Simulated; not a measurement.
Start from MgTe in the wurtzite structure (space group P6_3mc, No. 186; a = 4.609 Å, c = 7.501 Å). Axes: x lies along a and z along c of the hexagonal cell.

(Cell as relaxed with PBE.)

Levels (PAW, earlier PAW set): PBE (420 eV, scalar-relativistic without spin-orbit coupling); PBEsol (420 eV, no spin-orbit coupling).

Each level relaxes its own structure.

| base | PBE | PBEsol |
|---|---|---|
| volume per atom | 34.49 Å³ | 33.38 Å³ |
| lattice parameter a | 4.609 Å | 4.561 Å |

One thing is altered: tensor shear ε_xz = −3.26 % (engineering shear γ = -0.0652), atoms relaxed at fixed cell.

```json
[
 {"quantity": "shortest interatomic distance", "PBE": "2.809 Å", "PBEsol": "[?]"},
 {"quantity": "pressure (mean of the normal stresses, compression positive)", "PBE": "-0.3 kbar", "PBEsol": "[?]"},
 {"quantity": "energy relative to the base (free energy F)", "PBE": "+4.8 meV/atom", "PBEsol": "[?]"}
]
```

Problem. Predict the PBEsol column.

Solution. 
- shortest interatomic distance, PBEsol: 2.781 Å
- pressure (mean of the normal stresses, compression positive), PBEsol: -0.3 kbar
- energy relative to the base (free energy F), PBEsol: +4.3 meV/atom

PBE's shortest interatomic distance lies 0.028 Å above PBEsol's (1.0 %); PBE's energy relative to the base lies 0.5 meV/atom above PBEsol's; the two agree on the pressure. Neither level is exact; PBEsol is the comparison here, not a measurement.

The cells carry an imposed strain or load. Stability against distortions was not tested.
